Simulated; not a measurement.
ZnSe (F-43m), PBEsol with spin-orbit coupling, rigid bands: band gap 1.11 eV, N_c = 7.42e17 cm⁻³ and N_v = 2.44e19 cm⁻³ at 300 K, conductivity masses of 0.100 mₑ (electrons) and 0.659 mₑ (holes). Take k_BT = 0.02585 eV.

### Question
What thermal injection velocity √(2k_BT/πm) limits a ballistic channel?

### Answer
1.70e7 cm/s for electrons and 6.63e6 cm/s for holes, a ratio of √(m_h/m_e) = 2.57, for dilute carriers.

### Question
Find the intrinsic carrier density and the intrinsic Fermi level.

### Answer
n_i = √(N_c N_v) exp(−E_g/2k_BT) = 4.25e18 × exp(−21.47) = 2.0e9 cm⁻³. The level lies (k_BT/2) ln(N_v/N_c) = 45 meV from mid-gap (positive towards the conduction band). Each 0.1 eV added to the gap lowers n_i by a factor of 6.9.

Rigid, parabolic bands with the computed gap, which PBEsol puts far below that of real ZnSe, so the real n_i is many orders of magnitude lower; masses take one relaxation time for all states.
